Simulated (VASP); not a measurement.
ZnS: stress against strain

ZnS (zinc blende, F-43m, 19.199 Å³/atom and stress up to 0.22 GPa in the relaxed cell, cube axes along x, y and z) under an equal strain ε along x and y, with z held. PBEsol in VASP (plane waves, PAW), 480 eV, 10×10×10 Γ-centred mesh, Gaussian smearing 0.05 eV; ions are relaxed, or left where forces stay under 0.02 eV/Å, within the symmetry of each cell. Stress is positive for a compressed cell.

Here s stands for strain and y for stress xx.

```csv
strain (%),stress xx (GPa)
-3.00,?
-1.50,3.01
-1.00,2.04
-0.50,1.11
0.00,0.22
0.50,-0.63
1.00,-1.44
1.50,-2.22
```

Fit y against s with a straight line, and predict the withheld value at s = -3.00.

Means: s 0, y 0.299. About the means, the sum of products is -12.195 and the sum of squares of s is 7.0000; the slope is their ratio. Least squares gives y = 0.299 - 1.7421·s. Residuals (row less fit): 0.098, -0.001, -0.060, -0.079, -0.058, 0.003, 0.094; standard error 0.080 (degrees of freedom: 5). The slope gives the elastic constants C11 + C12 = 174 ± 3 GPa (± standard error of the fit, which holds the terms cut off). At the withheld row, y = 0.299 - 1.7421 × (-3.0) = 5.525 GPa. The calculation gives 6.17 GPa, 0.645 GPa above the prediction (7.7 % of the range of y in the table). The row lies outside the fitted rows, so this is an extrapolation. From the scatter of the fitted rows alone, a prediction at this place has a standard error of 0.124 GPa, so the miss is 5.2 times that.

A polynomial of degree 2 through the 12 other runs of the series gives 6.15 there, so most of the miss is curvature that the fit leaves out. Rows are the converged runs of the series near zero and its far end, less any whose ions stayed unrelaxed beside relaxed ones; series whose fitted rows scatter by over a few per cent of the range, as at a crossing or softening among them, aren't shown in this form. Most that stay on the fit to the last digits aren't either.
